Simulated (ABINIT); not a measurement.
Worked example: self-consistent single point of a sheet of CdI2 (3 atoms in the cell) in ABINIT.

Method: LDA (PW92), PAW (JTH v2.0 LDA PAW) (plane waves; ABINIT 10.0.3).

```
CdI2
1.0
    4.24000     0.00000     0.00000
   -2.12000     3.67195     0.00000
    0.00000     0.00000    17.44736
Cd I
1 2
Direct
  0.03415   0.01670   0.50453
  0.30268   0.64991   0.59448
  0.66317   0.33339   0.40099
```

Reference input (self-consistent single point, DFT, PBE, plane waves, PAW (JTH v2.0 PBE PAW)): pseudos = [Cd.GGA_PBE-JTH.xml, I.GGA_PBE-JTH.xml]; ecut = 20 Ha; pawecutdg = 40 Ha; pawxcdev = 0; occopt = 3; tsmear = 0.00367493 Ha; ngkpt = 6 6 1; nshiftk = 1; shiftk = 0 0 0; potentials = JTH v2.0 PBE PAW; nband = 18; kptopt = 1. This run's input differs from it in these lines:

```diff
@@ -1,4 +1,4 @@
-# CdI2, JTH v2.0 PBE PAW
+# CdI2, JTH v2.0 LDA PAW
 pp_dirpath "./"
-pseudos "Cd.GGA_PBE-JTH.xml, I.GGA_PBE-JTH.xml"
+pseudos "Cd.LDA_PW-JTH.xml, I.LDA_PW-JTH.xml"
 acell 4.2400000000 4.2400002494 17.4473560000 Angstrom
```

Its files differ too (potentials: JTH v2.0 PBE PAW → JTH v2.0 LDA PAW).

Output, abridged:

```
--- !BeginCycle
solver: {iscf: 17, nstep: 80, nline: 4, wfoptalg: 10, }
tolerances: {toldfe: 1.00E-09, }
...

     iter   Etot(hartree)      deltaE(h)  residm     nres2
 ETOT  1  -71.178655861754    -7.118E+01 9.174E-02 1.979E+00
 ETOT  2  -71.296733385916    -1.181E-01 2.997E-03 6.407E-01
 ETOT  3  -71.294215446778     2.518E-03 2.047E-03 9.717E-02
 ETOT  4  -71.293975583312     2.399E-04 1.599E-03 1.157E-02
 ETOT  5  -71.293938356421     3.723E-05 4.856E-04 5.690E-04
   [... 19 lines left out ...]
 ETOT 25  -71.293970400376    -1.083E-08 4.769E-06 5.112E-10
 ETOT 26  -71.293970402013    -1.637E-09 1.026E-05 2.511E-10
 ETOT 27  -71.293970402996    -9.828E-10 2.839E-06 1.953E-10
 ETOT 28  -71.293970403876    -8.803E-10 8.909E-06 1.284E-10
 At SCF step   28, etot is converged :
  for the second time, diff in etot=  8.803E-10 < toldfe=  1.000E-09

 Cartesian components of stress tensor (hartree/bohr^3)
  sigma(1 1)=  1.63090178E-05  sigma(3 2)= -3.08392261E-06
  sigma(2 2)=  1.18937436E-05  sigma(3 1)= -4.40577263E-06
  sigma(3 3)=  6.71104904E-06  sigma(2 1)=  4.00287407E-06

 ----iterations are completed or convergence reached----

 reduced coordinates (array xred) for    3 atoms
       0.034146999852      0.016699999931      0.504524997794
       0.302681998674      0.649912997128      0.594482997402
       0.663170997099      0.333385998522      0.400991998248
 cartesian forces (eV/Angstrom) at end:
    1     -0.29313670122850    -0.18336710838652    -0.78408144281127
    2      0.22150810625800     0.14349195399793     0.32697091372371
   [... lines left out ...]
 Fermi (or HOMO) energy (hartree) =  -0.14313   Average Vxc (hartree)=  -0.14570
   [... lines left out ...]
'-kT*entropy'       : -3.68501142556544E-07
total_energy        : -7.12939726547143E+01
total_energy_eV     : -1.94000765681177E+03
...

-Cartesian components of stress tensor (GPa)         [Pressure= -3.4240E-01 GPa]
- sigma(1 1)=  4.79827790E-01  sigma(3 2)= -9.07321206E-02
- sigma(2 2)=  3.49925960E-01  sigma(3 1)= -1.29622284E-01
- sigma(3 3)=  1.97445846E-01  sigma(2 1)=  1.17768601E-01

 Calculation completed.
```

The run converged in 28 iterations. Against the reference run the largest force goes from 0.959 to 0.857 eV/Å and the gap on the mesh goes from 2.304 to 2.130 eV.

The starting cell was generated: these elements placed on a structure prototype, without a prior relaxation; it need not be a known phase or ordering of this composition. Its atoms were displaced at random. Spin-orbit coupling is off.

Cost on one core of a shared machine: roughly 6 min.
